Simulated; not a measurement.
Start of a relaxation of zinc blende InSb, (110) cell, strained to InSb +2.0% (held in plane at the lattice of InSb strained by +2 %) (the substrate's cell is 0.3 % off cubic on its mesh, so the two in-plane strains differ):

```
CELL_PARAMETERS angstrom
      4.79040     0.00000     0.00000
      0.00000     6.75725     0.00000
      0.00000     0.00000     4.63072
ATOMIC_POSITIONS crystal
  In 0.00000 0.00000 0.00000
  Sb 0.50000 0.25000 0.00000
  In 0.50000 0.50000 0.50000
  Sb 0.00000 0.75000 0.50000
```

These are PBE (plane waves to 420 eV, PAW) values and carry that method's errors. Scalar-relativistic, without spin–orbit coupling. Its k-point mesh 7×5×7, Fermi–Dirac width 0.01 eV.

Held fixed: cell quantities a, b, angles; free forces relaxed under 0.01 eV/Å.

### Question
What does it relax into, and how much energy is released?

### Answer
The energy falls by 0.007 eV, and the end has space group Imm2, which the start had and the run cannot lower.

```
CELL_PARAMETERS angstrom
      4.79040     0.00000     0.00000
      0.00000     6.75725     0.00000
      0.00000     0.00000     4.63950
ATOMIC_POSITIONS crystal
  In 0.00000 0.00238 0.00000
  Sb 0.50000 0.24762 0.00000
  In 0.50000 0.50238 0.50000
  Sb 0.00000 0.74762 0.50000
```
